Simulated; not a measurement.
Start from LiF in the rock salt structure (space group Fm-3m, No. 225; a = 4.068 Å). Axes: x, y, z lie along the cube axes.

All numbers come from PBE, spin-orbit coupling left out.

For the base:

```
Quantity   Result
--------  -------
Band gap  8.83 eV
```

Now apply this change: biaxial strain −1.00 %, plane normal [001], relaxed out of plane (Cartesian); in-plane vectors clamped, the third vector and the atoms free.

### Question
Estimate the effect on the ratio −ε⊥/ε∥.

### Answer
The ratio −ε⊥/ε∥ is 0.89.

### Question
How does this affect the band gap?

### Answer
The band gap rises by 0.07 eV to 8.90 eV.

No phonon test of stability was made.
